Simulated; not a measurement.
Gap of wurtzite GaP, (10-10) cell, strained to AlP (GaP held in this type, which need not be the stable form; held in plane at the lattice of AlP), on one geometry relaxed at PBE.

Values marked by level come from r2SCAN (plane waves to 500 eV, PAW); HSE06 (plane waves to 420 eV, PAW). Geometries and values that name no level are of the first. No spin–orbit coupling. Its k-point mesh 8×5×5, Fermi–Dirac width 0.01 eV. HSE06 ran on meshes of its own (5×3×3); its edges and gaps are taken over the mesh and over extra points off it, mostly where PBE has its edges.

| level | gap (eV) |
|---|---|
| r2SCAN | … |
| HSE06 | 2.04 |

Task: Some entries are withheld; supply them.

Result: 
- r2SCAN, gap (eV): 1.61
